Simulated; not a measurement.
Cu on the 1x1 (110) surface of rutile TiO2 (cut with top plane O), one in a 1x1 cell, energies for each (19.5 Å²). Energies are against an atom of fcc Cu, without zero-point or thermal terms; each row is named by its start. All runs started without magnetic moments, and symmetry kept Cu from sliding sideways at top O and over Ti, so the ranking holds for these sites and not for a free search.

Host crystal: rutile TiO2, with a band gap (PBE, scalar-relativistic without spin-orbit coupling).

Level of theory: PBE (plane waves to 420 eV, PAW).

**Question.** Which site binds most strongly?
A) over O at depth 1.2 Å
B) over Ti at depth 1.1 Å
C) top O

**Answer.** C, top O. Adsorption energies: top O 2.00 eV; over Ti at depth 1.1 Å 2.20 eV; over O at depth 1.2 Å 2.32 eV.
